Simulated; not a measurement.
Consider this model of liquid or glassy (it is in mid-quench) Ti30O57. The frame is taken from the quench, at a set temperature of 1170 K (mean kinetic temperature of the ramp that ends there 1376 K), run with the CHGNet potential and a short-range wall. O atoms were pushed apart under 1.9 Å during the dynamics, to hinder bonds among them. The volume is set by the preparation, not predicted. It is a model cell: composition and starting density were chosen by hand, and all elements were melted together. Formal charges leave 6 electrons over. Levels lie close to the Fermi energy in this frame, and no moments were tried. The stretch lasted under a few ps.

```xyz
87
Lattice="10.0543 0.0000 0.0000 0.0000 10.0543 0.0000 0.0000 0.0000 10.0543" Properties=species:S:1:pos:R:3 pbc="T T T"
Ti     2.5272     4.8999     8.5513
Ti     2.5986     9.7880     6.7179
Ti     4.5578     7.4165     3.2911
Ti     2.2305     6.6134     5.6170
Ti     5.0630     4.9080     6.0553
Ti     4.3564     2.7992     1.1748
Ti     5.7131     9.8248     5.2425
Ti     9.7334     1.1902     7.3296
Ti     9.9332     4.3971     5.1336
Ti     3.3725     0.3416     9.8460
Ti     2.4098     5.3334     2.8799
Ti     1.3374     3.3096     0.7678
Ti     6.9728     3.8905     0.3128
Ti     6.4191     2.5428     3.6853
Ti     7.5047     6.1100     4.6317
Ti     8.8153     8.9578     3.4870
Ti     1.8672     9.0409     2.7073
Ti     7.6861     6.8751     0.1462
Ti     4.4801     2.6373     8.2324
Ti     7.4973     2.9056     6.1594
Ti     9.4410     4.8225     7.8013
Ti     5.2208     7.4339     7.6826
Ti     8.9811     0.8947     0.7441
Ti     2.9042     1.9350     5.0054
Ti     8.2158     8.2126     6.9718
Ti     6.2704     9.8801     1.9071
Ti     4.1936     7.0116     0.1557
Ti     0.7373     7.7379     8.7158
Ti     9.5358     6.2528     2.0741
Ti     0.1684     1.5994     3.6743
O      5.9458     6.2613     3.4999
O      5.7911     3.5620     7.1374
O      2.2295     1.5382     0.5259
O      5.8911     6.0489     9.8180
O      6.3014     9.1602     6.8420
O      5.9209     3.4776     2.1317
O      3.0561     8.1537     3.9940
O      9.8630    10.0040     2.1347
O      3.9553     8.0078     6.5234
O      7.6382     9.7903     0.5560
O      3.5653     3.2012     6.1779
O      8.9546     5.2532     3.7304
O      6.0165     1.5939     5.4064
O      3.7165     6.1768     2.0102
O      5.2073     7.9713     1.5874
O      6.3776     4.3139     4.7367
O      3.8864     1.0086     8.0295
O      4.3517     5.5165     7.7301
O      5.4880     9.0096     3.6229
O      2.6227     3.7987     1.8643
O      7.9123     1.3408     7.0317
O      1.1036     5.7389     4.3434
O      9.8504     0.0556     4.7117
O      6.2790     6.4622     6.4044
O      0.9880     5.2983     1.4905
O      2.0193     9.4584     8.6647
O      0.2543     7.7207     2.9595
O      8.0196     5.3083     1.1973
O      2.6837     9.0247     1.1760
O      8.1436     2.5320     0.7980
O      8.0753     7.7030     1.7671
O      1.5716     8.3104     6.3348
O      3.8091     5.7237     4.8847
O      4.8430     0.8894     1.2602
O      0.7290     4.4139     9.2639
O      7.3138     7.5127     8.5282
O      3.3975     3.6848     9.6486
O      4.7455     8.5660     9.2047
O      7.9112     4.4235     8.6806
O      9.6612     3.2183     6.9979
O      0.1941     2.4793     1.9825
O      9.3627     9.1929     7.6049
O      9.6233     6.6483     7.3543
O      2.2602     6.6428     9.4805
O      4.0944     0.4645     5.7156
O      1.9413     0.8072     3.4409
O      9.6303     7.1137    10.0311
O      1.2611     2.9448     4.6788
O      8.2575     4.8594     6.1985
O      1.3608     1.2029     6.6071
O      1.6276     5.2206     6.7592
O      8.5120     7.9217     4.9476
O      5.4629     3.0934     9.7879
O      9.9410     1.0442     9.0263
O      4.0109     2.3739     3.7927
O      8.4462     2.8712     4.5636
O      7.4326     0.4984     3.1085
```

Calculation: PBE, scalar-relativistic without spin-orbit coupling (plane waves to 420 eV, PAW). Sampling: the zone centre alone; Fermi-Dirac width 0.1 eV; no spin polarisation. One k-point is coarse where levels lie close to the Fermi energy, as here: forces can move by some tenths of an eV/Å on a denser mesh.

Q: What static pressure (without the ions' kinetic part) does the frame have on this sampling and cutoff?

A: -0.57 GPa

Q: Give the forces on the atoms.

A: 
```csv
atom,Fx,Fy,Fz
Ti1,-1.17,2.12,-1.35
Ti2,-0.45,-1.70,2.87
Ti3,2.34,-1.72,-1.40
Ti4,0.64,0.44,0.91
Ti5,-0.04,-0.47,0.23
Ti6,-2.14,-1.24,1.60
Ti7,-0.50,1.66,2.72
Ti8,-0.73,0.20,0.09
Ti9,0.70,-1.66,0.15
Ti10,-1.21,-1.57,0.17
Ti11,-1.10,-1.13,-0.08
Ti12,-1.87,-0.96,-0.83
Ti13,3.61,1.08,0.14
Ti14,-0.46,0.95,1.06
Ti15,-2.72,-1.32,0.28
Ti16,1.71,0.89,-1.14
Ti17,-1.27,1.58,1.18
Ti18,-1.47,0.25,0.68
Ti19,-0.40,2.33,-2.27
Ti20,-0.38,0.44,2.30
Ti21,-0.63,0.51,2.53
Ti22,0.69,0.50,-1.10
Ti23,0.89,0.83,-1.44
Ti24,0.54,1.89,-0.05
Ti25,-2.83,-3.03,-0.07
Ti26,-1.86,-2.43,-1.94
Ti27,2.32,1.37,1.32
Ti28,0.19,0.02,-0.64
Ti29,-0.45,-0.36,-0.31
Ti30,1.47,-0.13,0.15
O31,2.75,0.95,1.49
O32,1.75,-1.47,0.55
O33,0.76,1.03,-0.59
O34,-1.75,0.23,1.07
O35,1.30,-0.90,-1.18
O36,-0.08,-0.39,-0.71
O37,-3.02,0.23,-0.60
O38,0.50,0.51,0.06
O39,0.03,-0.16,0.61
O40,-1.04,0.89,-0.12
O41,0.24,0.36,1.90
O42,-0.91,1.04,-0.83
O43,2.58,1.24,-2.25
O44,-0.77,0.26,-0.58
O45,0.06,0.97,-0.97
O46,-0.27,-1.97,0.12
O47,-0.22,-1.10,1.44
O48,-1.97,1.07,0.91
O49,0.99,0.93,0.41
O50,3.04,-0.76,2.18
O51,0.07,0.60,-0.29
O52,1.61,0.27,-0.02
O53,-1.78,0.29,-1.23
O54,0.38,-0.50,-1.96
O55,-0.62,0.84,1.83
O56,0.20,-1.03,-0.54
O57,1.20,0.82,-0.15
O58,0.38,-0.29,-0.28
O59,0.00,-0.49,0.24
O60,-1.37,-0.06,-0.74
O61,-0.22,0.57,1.94
O62,-0.36,-0.91,-0.19
O63,-1.73,0.63,-0.95
O64,0.33,0.24,-0.22
O65,1.07,-1.21,-0.60
O66,0.58,1.17,-1.27
O67,-1.97,0.20,-1.07
O68,-1.23,-1.41,0.27
O69,-0.19,-0.14,1.79
O70,0.57,-1.84,-1.45
O71,0.11,0.28,-0.32
O72,2.43,1.59,1.12
O73,0.14,1.83,0.63
O74,1.25,-0.23,-1.11
O75,-3.05,-1.20,-0.65
O76,-0.26,-1.39,0.10
O77,1.09,0.41,-0.76
O78,-2.32,0.47,-1.04
O79,0.68,1.05,-2.01
O80,2.51,-1.53,-0.92
O81,0.36,0.34,0.58
O82,-2.12,-1.47,1.34
O83,2.30,-0.86,-1.30
O84,-0.76,0.76,3.23
O85,2.25,0.48,-2.10
O86,0.76,-1.63,-1.54
O87,0.28,1.02,0.99
```
(forces in eV/Å)
